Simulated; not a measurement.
H on the 1x1 (001) (indexed on the two-atom tetragonal cell) surface of TiAl (cut with top plane Ti), one in a 2x2 cell, energies for each (31.9 Å²). Energies are against ½ H2(g), without zero-point or thermal terms; each row is named by its start.

All values below come from PBE (plane waves to 420 eV, PAW).

Set-up: 21 atoms, 7.9 Å thick at the start under the adsorbate (thin: gaps and levels are the slab's own); mesh 5x5x1; 0.1 eV smearing; dipole correction on; 8 atoms held, the rest relaxed; each run with such symmetry as its start has; no spin, no spin-orbit, no U, no dispersion correction.

A negative adsorption energy means that the adsorbate is more stable on the surface than in its reference. Heights count from the host atoms within 0.3 Å of the top one.

| starting site | E_ads (eV) | height (Å) | nearest host atom (Å) | bonded to | Δ work function (eV) | lateral drift (Å) |
|---|---|---|---|---|---|---|
| hollow Ti-Ti-Ti-Ti over Al at depth 1.9 Å | [?] | 0.90 | Ti 2.17 | 4 Ti | -0.09 | 0.0 |
| top Ti | [?] | 1.76 | Ti 1.80 | Ti | 0.18 | 0.0 |
| bridge Ti-Ti (span 2.8 Å) | [?] | [?] | Ti 1.90 | 2 Ti | -0.04 | 0.0 |

Problem. Complete the blanks.

Solution. 
- hollow Ti-Ti-Ti-Ti over Al at depth 1.9 Å, E_ads (eV): -1.06
- top Ti, E_ads (eV): -0.09
- bridge Ti-Ti (span 2.8 Å), E_ads (eV): -0.79
- bridge Ti-Ti (span 2.8 Å), height (Å): 1.32
